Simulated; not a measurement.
zinc blende InSb, (001) cell, strained to InAs (held in plane at the lattice of InAs): strain -6.71 and -6.71 % in plane, +6.67 % along the normal after relaxing.

```yaml
crystal:
  lattice:
    - [4.37775, 0.00000, 0.00000]
    - [0.00000, 4.37775, 0.00000]
    - [0.00000, 0.00000, 7.07848]
  atoms:
    - { symbol: In, position: [0.00000, 0.00000, 0.00000] }
    - { symbol: Sb, position: [0.50000, 0.00000, 0.25000] }
    - { symbol: In, position: [0.50000, 0.50000, 0.50000] }
    - { symbol: Sb, position: [0.00000, 0.50000, 0.75000] }
```

Levels used, each named beside its values: PBE (plane waves to 420 eV, PAW); PBE with spin-orbit coupling (plane waves to 420 eV, PAW); HSE06 (plane waves to 420 eV, PAW); HSE06 with spin-orbit coupling (plane waves to 420 eV, PAW). Geometries and values that name no level are of the first. Values not marked SOC have no spin–orbit coupling. Its k-point mesh 7×7×5, Fermi–Dirac width 0.01 eV. HSE06 ran on meshes of its own (5×5×3, 4×4×3); its edges and gaps are taken over the mesh and over extra points off it, mostly where PBE has its edges.

All levels ran on one geometry.

```csv
level,mesh,gap (eV),valence edge over the mean potential (eV),conduction edge (eV)
PBE,7×7×5,"closed, bands overlapping by 0.1",–,–
HSE06,5×5×3,[?],–,–
PBE+SOC,7×7×5,"closed, bands overlapping by 0.1",–,–
HSE06+SOC,4×4×3,[?],–,–
```

**Question.** What belongs in the gaps?

**Answer.** 
- HSE06, gap (eV): 0.08
- HSE06+SOC, gap (eV): 0.08
